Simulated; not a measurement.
1T (CdI2-type) PtTe₂, treated with r²SCAN-D4 (plane waves, PAW).

Run with plane-wave cutoff 560 eV, 18×18×12 k mesh (along the axes of the cell as run), Fermi–Dirac smearing 0.05 eV, scalar-relativistic PAW data made under PBE.

Response to compression and expansion:

Shape and atoms are relaxed at each volume.

```json
[
 {"V (Å³/atom)": "24.097", "P (GPa)": "2.17", "c (Å)": "5.147", "a (Å)": "4.027"},
 {"V (Å³/atom)": "24.599", "P (GPa)": "0.95", "c (Å)": "5.230", "a (Å)": "4.037"},
 {"V (Å³/atom)": "25.101", "P (GPa)": "0.01", "c (Å)": "5.317", "a (Å)": "4.044"},
 {"V (Å³/atom)": "25.603", "P (GPa)": "-0.67", "c (Å)": "5.413", "a (Å)": "4.048"},
 {"V (Å³/atom)": "26.105", "P (GPa)": "-1.16", "c (Å)": "5.518", "a (Å)": "4.048"}
]
```

Note: the bulk modulus comes from volumes at which shape and atoms were relaxed.

The program is a first-principles code.
